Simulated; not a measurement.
A computed series for GaS: response to strain

Start from GaS in the beta-GaS type structure (space group P6_3/mmc, No. 194; a = 3.5344 Å, c = 15.0412 Å; layered, stacked along the Cartesian z axis). Axes: x lies along a and z along c of the hexagonal cell.

Strains are applied to the cell and any free atomic positions relax; under biaxial strain the out-of-plane vector relaxes too.

Method: PBEsol-D3(BJ), PAW, cutoff 420 eV, scalar-relativistic without spin-orbit coupling, earlier PAW set.

Notes on the quantities. pressure: mean of the normal stresses, compression positive.

```tsv
change	volume per atom	smallest direct gap	pressure	band gap
base	20.34 Å³	1.73 eV	0.00 GPa	1.29 eV
biaxial strain +0.85 %, plane normal [001], relaxed out of plane	[?]	1.53 eV	-0.80 GPa	1.23 eV
isotropic strain −1.95 %	19.17 Å³	[?]	3.22 GPa	1.07 eV
tensor shear ε_xz = +1.55 %	20.34 Å³	1.73 eV	0.06 GPa	[?]
```

Question: Complete the table.

Answer: 
- biaxial strain +0.85 %, plane normal [001], relaxed out of plane, volume per atom: 20.60 Å³
- isotropic strain −1.95 %, smallest direct gap: 2.05 eV
- tensor shear ε_xz = +1.55 %, band gap: 1.28 eV

Stability against distortions was not tested.
